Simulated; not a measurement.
Functionals compared on a constructed model of the (100) surface of fcc Ag, a pseudomorphic layer of Ti in the host's stacking (bottom of the slab: a bare face, its two planes held), in the program (plane waves, PAW). The structure was relaxed with PBE; the other rows are single points on it. Cutoff 420 eV (500 eV for r2SCAN).

Model: 7-atom slab, 12.8 Å thick at the start, 13x13x1 mesh, Fermi-Dirac 0.1 eV, dipole correction, 2 atoms held, the rest relaxed; symmetry of the start imposed; no spin, no spin-orbit, no U. It is one candidate, not shown to be the stable structure of the face. These notes are the PBE run's.

```
functional  work function of the top face (eV)  rough cost of the single point
----------  ----------------------------------  ------------------------------
PBE                                       4.12                               –
RPBE                                       [?]         roughly 22 core-seconds
r2SCAN                                    4.14    very roughly 60 core-seconds
```

What belongs in the gaps?


- RPBE, work function of the top face (eV): 3.98

The program is an electronic-structure code.
